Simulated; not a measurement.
Starting geometry of a relaxation of a model of amorphous Zr20O43La2, as a machine-learned potential (CHGNet) left it. It is a model cell: composition and starting density were chosen by hand, and all elements were melted together.

```
CELL_PARAMETERS angstrom
      9.48660     0.00000     0.00000
      0.00000     9.48660     0.00000
      0.00000     0.00000     9.48660
ATOMIC_POSITIONS crystal
  Zr 0.54168 0.37785 0.59868
  Zr 0.04611 0.93014 0.57739
  Zr 0.91240 0.58911 0.61213
  Zr 0.39227 0.37482 0.99183
  Zr 0.95212 0.49951 0.96669
  Zr 0.40270 0.61051 0.24486
  Zr 0.06788 0.11900 0.87806
  Zr 0.60179 0.62327 0.85056
  Zr 0.22306 0.95432 0.13665
  Zr 0.04395 0.67647 0.27574
  Zr 0.18560 0.34641 0.65945
  Zr 0.74043 0.08275 0.60378
  Zr 0.30858 0.69612 0.58253
  Zr 0.70935 0.23180 0.92437
  Zr 0.13431 0.34868 0.31718
  Zr 0.66564 0.75439 0.44203
  Zr 0.61789 0.92867 0.12875
  Zr 0.92062 0.06270 0.26131
  Zr 0.88457 0.84485 0.91532
  Zr 0.42303 0.98571 0.77366
  O  0.27181 0.92192 0.59599
  O  0.21987 0.58534 0.37888
  O  0.60218 0.71922 0.22851
  O  0.93216 0.27704 0.94589
  O  0.72232 0.27475 0.69997
  O  0.01180 0.99045 0.05874
  O  0.45240 0.58169 0.01974
  O  0.28403 0.29567 0.46811
  O  0.84223 0.64781 0.82268
  O  0.44350 0.75409 0.76200
  O  0.61896 0.21912 0.45395
  O  0.53664 0.49244 0.39702
  O  0.75758 0.09638 0.11319
  O  0.26758 0.00731 0.93161
  O  0.42853 0.99024 0.19912
  O  0.21907 0.29221 0.88410
  O  0.83299 0.05236 0.81471
  O  0.57635 0.94759 0.58507
  O  0.05312 0.48556 0.15979
  O  0.04568 0.48922 0.76735
  O  0.16690 0.13193 0.25880
  O  0.05893 0.88769 0.33538
  O  0.66783 0.57992 0.62729
  O  0.04987 0.89399 0.79312
  O  0.08913 0.71009 0.57604
  O  0.85113 0.61661 0.38650
  O  0.92354 0.27311 0.27954
  O  0.31816 0.40760 0.19098
  O  0.91384 0.08088 0.48366
  O  0.74040 0.92720 0.31823
  O  0.54346 0.40811 0.82888
  O  0.09998 0.14290 0.66957
  O  0.24131 0.74672 0.16228
  O  0.55404 0.27862 0.08449
  O  0.44014 0.75570 0.42991
  O  0.94989 0.71253 0.07387
  O  0.67036 0.80456 0.95933
  O  0.84011 0.82227 0.58624
  O  0.35064 0.49544 0.65469
  O  0.56503 0.05607 0.91108
  O  0.74734 0.46260 0.01216
  O  0.03211 0.41610 0.51287
  O  0.42036 0.18190 0.67453
  La 0.39694 0.08295 0.43403
  La 0.70789 0.38887 0.25872
```

Level of theory: PBE, scalar-relativistic without spin-orbit coupling (plane waves to 420 eV, PAW). Sampling: the zone centre alone; Fermi-Dirac width 0.02 eV; no spin polarisation. The cell may change its shape at fixed volume.

Cut-offs for bonds: Zr-Zr 3.41 Å, Zr-O 2.66 Å, Zr-La 3.69 Å, O-O 1.58 Å, O-La 3.00 Å, La-La 3.96 Å. Two cations that share two anions don't count as bonded, nor two that share one unless they lie closer than Zr-Zr 3.32 Å, Zr-La 3.58 Å, La-La 3.85 Å.

What does the relaxation do?

The energy falls by 10 meV/atom in 15 steps, and the largest force component goes from 0.49 to 0.016 eV/Å. The run converged. Stress components of up to 1.8 GPa stay. Mean coordination at one set of cut-offs (metal atoms count anions alone where O, N, F or Cl are present): Zr 6.50 to 6.50, O 3.33 to 3.33, La 6.50 to 6.50.

Which 12 atoms move most, and how (Å, apart from the cell's own change and a common shift)?


| atom | dx | dy | dz |
|---|---|---|---|
| O33 | 0.21 | -0.58 | -0.31 |
| O54 | 0.27 | -0.06 | 0.07 |
| O39 | -0.25 | -0.01 | 0.13 |
| La65 | 0.17 | 0.22 | -0.02 |
| O50 | -0.19 | 0.14 | 0.08 |
| Zr19 | -0.09 | 0.19 | 0.12 |
| Zr4 | 0.13 | -0.15 | 0.09 |
| O27 | 0.08 | -0.17 | 0.11 |
| O61 | 0.03 | 0.15 | -0.12 |
| O47 | -0.06 | -0.17 | -0.08 |
| O48 | -0.10 | -0.12 | -0.04 |
| O26 | 0.11 | 0.10 | -0.04 |
